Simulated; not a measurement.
wurtzite InP, (11-20) cell (InP held in this type, which need not be the stable form), on its own PBE lattice.

```yaml
crystal:
  lattice:
    - [7.28555, 0.00000, 0.00000]
    - [0.00000, 6.90156, 0.00000]
    - [0.00000, 0.00000, 4.20770]
  atoms:
    - { symbol: In, position: [0.99996, 0.00060, 0.00000] }
    - { symbol: P, position: [0.00007, 0.37540, 0.00000] }
    - { symbol: In, position: [0.66671, 0.50060, 0.00000] }
    - { symbol: P, position: [0.66660, 0.87540, 0.00000] }
    - { symbol: In, position: [0.49996, 0.00060, 0.50000] }
    - { symbol: P, position: [0.50007, 0.37540, 0.50000] }
    - { symbol: In, position: [0.16671, 0.50060, 0.50000] }
    - { symbol: P, position: [0.16660, 0.87540, 0.50000] }
```

Values marked by level come from HSE06 (plane waves to 420 eV, PAW); HSE06 with spin-orbit coupling (plane waves to 420 eV, PAW). Geometries and values that name no level are of the first. Values not marked SOC have no spin–orbit coupling. Its k-point mesh 3×3×5, Fermi–Dirac width 0.01 eV. HSE06 ran on meshes of its own (3×3×5, 3×3×4); its edges and gaps are taken over the mesh and over extra points off it, mostly where PBE has its edges.

All levels ran on one geometry.

| level | mesh | gap (eV) | valence edge over the mean potential (eV) | conduction edge (eV) |
|---|---|---|---|---|
| HSE06 | 3×3×5 | 1.25 | 2.85 | 4.10 |
| HSE06+SOC | 3×3×4 | 1.22 | 2.89 | 4.11 |
